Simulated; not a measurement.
**The (0001) surface of hcp Be in its 1x1 cell, outermost plane spacing 1.78 Å in the ideal cut**

Level of theory: PBE (plane waves to 420 eV, PAW).

Model: 3-atom slab, 3.6 Å thick at the start (thin: gaps and levels are the slab's own), 19x19x1 mesh, Fermi-Dirac 0.1 eV, dipole correction, all atoms relaxed; start symmetry kept, larger cells not searched; no spin, no spin-orbit, no U.

```yaml
surface energy (mean of both faces): 1.75 J/m²
surface_energy_before_relaxation: 1.77 J/m²
work_function_of_the_top_face: 5.24 eV
energy_released_by_relaxation: 0.013 eV
cost: around 7 core-seconds (rough)
```
